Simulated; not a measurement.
Rock-salt ZnS (model structure)

Method: PBE (PAW).

Numerical settings: plane-wave cutoff 500 eV, 14×14×14 k mesh, Fermi–Dirac smearing 0.05 eV, scalar-relativistic PAW data made under PBE.

Cell (relaxed at this level):

```cif
data_SZn
_chemical_formula_sum 'Zn1 S1'
_space_group_name_H-M_alt 'P 1'
_space_group_IT_number 1
_cell_length_a 3.60852
_cell_length_b 3.60852
_cell_length_c 3.60852
_cell_angle_alpha 60.000
_cell_angle_beta 60.000
_cell_angle_gamma 60.000
loop_
_space_group_symop_operation_xyz
  'x, y, z'
loop_
_atom_site_label
_atom_site_type_symbol
_atom_site_fract_x
_atom_site_fract_y
_atom_site_fract_z
_atom_site_occupancy
Zn1 Zn 0.00000 0.00000 0.00000 1
S1 S 0.50000 0.50000 0.50000 1
```

| Property | Result |
|---|---|
| band gap | none |

Note: the relaxation could raise the start's symmetry but not lower it, so the cell can be a saddle point.

The computed numbers hold no vibrational or temperature effects.

A model structure was made by putting elements into a prototype or built by hand; it is no filed structure, need not be a known phase, and can be a saddle point held by its symmetry.
